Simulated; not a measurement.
Starting geometry of a relaxation of a model of amorphous Hf$_{18}$O$_{39}$La$_{2}$, as a machine-learned potential (CHGNet) left it. It is a model cell: composition and starting density were chosen by hand, and all elements were melted together.

```
CELL_PARAMETERS angstrom
      9.20781     0.00000     0.00000
      0.00000     9.20781     0.00000
      0.00000     0.00000     9.20781
ATOMIC_POSITIONS crystal
  Hf 0.48338 0.18273 0.07528
  Hf 0.35628 0.78308 0.17213
  Hf 0.40755 0.93606 0.84273
  Hf 0.01079 0.75892 0.44550
  Hf 0.92196 0.46830 0.88996
  Hf 0.90560 0.35620 0.24440
  Hf 0.03999 0.06570 0.95380
  Hf 0.23506 0.63874 0.76936
  Hf 0.18440 0.10168 0.27835
  Hf 0.01713 0.74449 0.10239
  Hf 0.81255 0.80970 0.79483
  Hf 0.61447 0.18898 0.40174
  Hf 0.42679 0.27490 0.68996
  Hf 0.23331 0.41521 0.08611
  Hf 0.50728 0.86694 0.52329
  Hf 0.70616 0.91397 0.18309
  Hf 0.61803 0.52512 0.09764
  Hf 0.73811 0.52304 0.51161
  O  0.24049 0.27036 0.58338
  O  0.07210 0.98458 0.43424
  O  0.46877 0.39353 0.00521
  O  0.49537 0.09477 0.56929
  O  0.74566 0.62914 0.93394
  O  0.92871 0.98936 0.75934
  O  0.86511 0.90805 0.01481
  O  0.16498 0.45919 0.88447
  O  0.14554 0.33935 0.29289
  O  0.83267 0.24774 0.42990
  O  0.49396 0.14800 0.85636
  O  0.67088 0.43281 0.29246
  O  0.21657 0.03858 0.82720
  O  0.60968 0.87376 0.74612
  O  0.78995 0.38564 0.05210
  O  0.41641 0.21989 0.29198
  O  0.34425 0.81691 0.66662
  O  0.15792 0.92602 0.11631
  O  0.84616 0.43861 0.68786
  O  0.67036 0.96493 0.39411
  O  0.15834 0.70566 0.27781
  O  0.91635 0.53605 0.38586
  O  0.67229 0.13785 0.17695
  O  0.57610 0.35802 0.55005
  O  0.84130 0.72788 0.59110
  O  0.87808 0.79360 0.26323
  O  0.47847 0.95627 0.06329
  O  0.25364 0.19698 0.06738
  O  0.37503 0.55531 0.19329
  O  0.36854 0.91276 0.34741
  O  0.14207 0.63599 0.57024
  O  0.97722 0.25114 0.87223
  O  0.55979 0.66010 0.48391
  O  0.32575 0.74559 0.94790
  O  0.58421 0.73354 0.17052
  O  0.02463 0.51717 0.10565
  O  0.99340 0.15235 0.17002
  O  0.38278 0.49736 0.70416
  O  0.01661 0.69478 0.87170
  La 0.31709 0.49259 0.44179
  La 0.00117 0.18967 0.61649
```

These are PBE, scalar-relativistic without spin-orbit coupling (plane waves to 420 eV, PAW) values and carry that method's errors. Sampling: the zone centre alone; Fermi-Dirac width 0.02 eV; no spin polarisation. The cell may change its volume, not its shape.

Bonds are counted up to Hf-Hf 3.34 Å, Hf-O 2.76 Å, Hf-La 3.65 Å, O-O 1.58 Å, O-La 3.00 Å, La-La 3.96 Å. Two cations that share two anions don't count as bonded, nor two that share one unless they lie closer than Hf-Hf 3.25 Å, Hf-La 3.55 Å, La-La 3.85 Å.

Problem. What does the relaxation do?

Solution. The energy falls by 3 meV/atom in 9 steps, and the largest force component goes from 0.48 to 0.026 eV/Å. The calculation finished and met its thresholds. The volume changes by +0.3 %, to 782.9 Å³ (the energy change holds a step of up to some meV/atom where a fresh plane-wave basis is taken at the new cell). Stress components of up to 3.4 GPa stay. Mean coordination at one set of cut-offs (metal atoms count anions alone where O, N, F or Cl are present): Hf 6.28 to 6.33, O 3.26 to 3.28, La 7.00 to 7.00.

Problem. How do the atoms move (Å, apart from the cell's own change and a common shift)?

Solution. 
```
atom     dx     dy     dz
----  -----  -----  -----
O19   -0.01  -0.05  -0.13
O42   -0.10  -0.02  -0.03
O23    0.05   0.06   0.06
O37   -0.09   0.03   0.03
Hf13  -0.08  -0.04   0.00
O34   -0.02  -0.08  -0.03
O48    0.02  -0.04   0.06
Hf1    0.07   0.02  -0.03
O31    0.01   0.04  -0.06
O38    0.05  -0.01   0.04
O56   -0.05  -0.03  -0.03
O28   -0.04   0.04   0.03
O33   -0.04  -0.03  -0.03
O41    0.04   0.01   0.04
Hf7    0.04   0.03   0.01
Hf9    0.04   0.04   0.02
Hf15   0.04  -0.03   0.02
Hf16   0.04   0.02   0.02
La59   0.00  -0.05  -0.01
O24    0.05  -0.01   0.01
O53    0.01   0.03   0.03
Hf18  -0.03  -0.03  -0.02
Hf17  -0.02   0.04  -0.01
Hf12  -0.03  -0.03   0.01
O57    0.02   0.01  -0.04
O35    0.02  -0.03   0.02
O46    0.02  -0.02  -0.03
O50    0.03   0.02  -0.02
O40    0.02   0.00   0.03
O30   -0.01   0.02  -0.02
Hf2    0.00   0.02   0.03
O22   -0.02  -0.03   0.01
O54   -0.03   0.00   0.01
O45    0.02   0.02   0.02
O43   -0.02   0.03  -0.01
O44    0.00  -0.03  -0.01
O25    0.02   0.02   0.01
Hf6   -0.03   0.00   0.00
O51    0.01  -0.03   0.00
O32    0.00   0.01   0.03
O47    0.01   0.02  -0.01
O36    0.03   0.01  -0.01
O55   -0.01   0.02  -0.01
Hf3   -0.02  -0.01   0.01
Hf5   -0.02  -0.01  -0.01
O52   -0.01   0.00   0.02
O29    0.01  -0.01  -0.01
O20    0.02   0.00  -0.01
O27    0.00   0.01  -0.02
O39   -0.01   0.00  -0.02
O21   -0.02   0.01  -0.01
Hf11   0.01   0.02   0.00
Hf4    0.00   0.01   0.01
O26    0.01  -0.01   0.01
Hf14   0.01  -0.01   0.00
Hf10  -0.01   0.00  -0.01
Hf8   -0.01   0.00   0.00
La58   0.00   0.01   0.00
O49    0.00   0.00   0.00
```
